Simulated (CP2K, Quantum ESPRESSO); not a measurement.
A Quantum ESPRESSO input for a self-consistent single point of InI (Cmcm, 4 atoms in the cell) (DFT, PBEsol, plane waves, PseudoDojo standard norm-conserving (PBESOL) pseudopotentials):

```fortran
&control
 calculation = 'scf'
 prefix = 'ini'
 outdir = './tmp'
 pseudo_dir = './'
 tprnfor = .true.
 tstress = .true.
/
&system
 ibrav = 9
 celldm(1) = 9.1845225000
 celldm(2) = 2.647042121377
 celldm(3) = 0.994527019242
 nat = 4
 ntyp = 2
 ecutwfc = 70
 occupations = 'smearing'
 smearing = 'fd'
 degauss = 0.0036749
/
&electrons
 conv_thr = 1e-10
 mixing_beta = 0.5
/
ATOMIC_SPECIES
In   114.8180  In.upf
I    126.9045  I.upf
ATOMIC_POSITIONS angstrom
In   -2.4301200000    1.3285954002   -1.2084100000
In   -2.4301200000   -1.3285954002   -3.6252300000
I    -2.4301200000    4.5530155140   -1.2084100000
I    -2.4301200000   -4.5530155140   -3.6252300000
K_POINTS automatic
4 4 4  0 0 0
```

Write the same calculation as an input for CP2K.

This is the input that was run; spellings and numerical settings could be chosen otherwise.

```
&GLOBAL
  PROJECT calc
  RUN_TYPE ENERGY_FORCE
  PRINT_LEVEL MEDIUM
&END GLOBAL
&FORCE_EVAL
  METHOD Quickstep
  STRESS_TENSOR ANALYTICAL
  &DFT
    BASIS_SET_FILE_NAME BASIS_MOLOPT
    POTENTIAL_FILE_NAME GTH_POTENTIALS
    &QS
      METHOD GPW
      EPS_DEFAULT 1E-11
    &END QS
    &MGRID
      CUTOFF 500
      REL_CUTOFF 60
      NGRIDS 5
    &END MGRID
    &SCF
      SCF_GUESS ATOMIC
      EPS_SCF 1E-6
      MAX_SCF 100
      ADDED_MOS 8
      &DIAGONALIZATION
        ALGORITHM STANDARD
      &END DIAGONALIZATION
      &MIXING
        METHOD BROYDEN_MIXING
        ALPHA 0.4
        NBUFFER 10
        BETA 1.5
      &END MIXING
      &SMEAR ON
        METHOD FERMI_DIRAC
        ELECTRONIC_TEMPERATURE [K] 580.23
      &END SMEAR
    &END SCF
    &KPOINTS
      SCHEME MONKHORST-PACK 4 4 4
      GAMMA_CENTERED T
    &END KPOINTS
    &XC
      &XC_FUNCTIONAL
        &PBE
          PARAMETRIZATION PBESOL
        &END PBE
      &END XC_FUNCTIONAL
    &END XC
    &PRINT
      &MO
        EIGENVALUES T
        OCCUPATION_NUMBERS T
        NDIGITS 8
        FILENAME mo
        &EACH
          QS_SCF 0
        &END EACH
        ADD_LAST NUMERIC
      &END MO
      &MULLIKEN ON
      &END MULLIKEN
    &END PRINT
  &END DFT
  &SUBSYS
    &CELL
      A 6.87635200 0.00000000 0.00000000
      B -5.15873100 4.54661500 0.00000000
      C 0.00000000 0.00000000 4.83364000
      PERIODIC XYZ
    &END CELL
    &COORD
      SCALED
      In       0.39673000     0.60327000     0.25000000
      In       0.60327000     0.39673000     0.75000000
      I        0.14610000     0.85390000     0.25000000
      I        0.85390000     0.14610000     0.75000000
    &END COORD
    &KIND In
      BASIS_SET DZVP-MOLOPT-SR-GTH-q13
      POTENTIAL GTH-PBE-q13
    &END KIND
    &KIND I
      BASIS_SET DZVP-MOLOPT-SR-GTH-q7
      POTENTIAL GTH-PBE-q7
    &END KIND
  &END SUBSYS
  &PRINT
    &FORCES ON
    &END FORCES
    &STRESS_TENSOR ON
    &END STRESS_TENSOR
  &END PRINT
&END FORCE_EVAL
```

Basis, cutoffs, solver keys and any potentials are the target program's own. This input uses DFT PBEsol, GPW, DZVP-MOLOPT-SR-GTH basis, GTH-PBE potentials (GTH_POTENTIALS).

The starting cell comes from a database of computed structures (which also holds hypothetical and non-ambient phases and stackings), without a prior relaxation at this level.
